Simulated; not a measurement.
Start from SnS in the GeS type structure (space group Pnma, No. 62; a = 10.912 Å, b = 3.953 Å, c = 4.112 Å).

The values are results of PBEsol-D3(BJ) (plane waves to 420 eV, PAW, no SOC), not measurements.

Before the change:

Band gap: 0.30 eV
Smallest direct gap: 0.79 eV
Gap character: indirect, Γ–Z (83 % along) → Γ

One thing is altered: full substitution S → O; the structure is relaxed again.

**Question.** What happens to the valence-band top at Γ?

**Answer.** The valence-band top at Γ (three highest levels, from the VBM) comes out as 0.00, -1.82, -2.24 eV.

**Question.** What happens to the band gap?

**Answer.** The band gap grows by 0.77 eV to 1.07 eV.

**Question.** Estimate the effect on the smallest direct gap.

**Answer.** The smallest direct gap rises by 0.95 eV (0.79 eV → 1.74 eV).

**Question.** Predict the new gap character.

**Answer.** The gap character changes from indirect, Γ–Z (83 % along) → Γ to indirect, Γ → Y–Γ (25 % along).

Stability against distortions was not tested. As relaxed here, SnO is a hypothetical phase, not in the database extracts checked. SnO changed shape or symmetry markedly on relaxing and may have left the parent's structure type.

The program is an electronic-structure code.
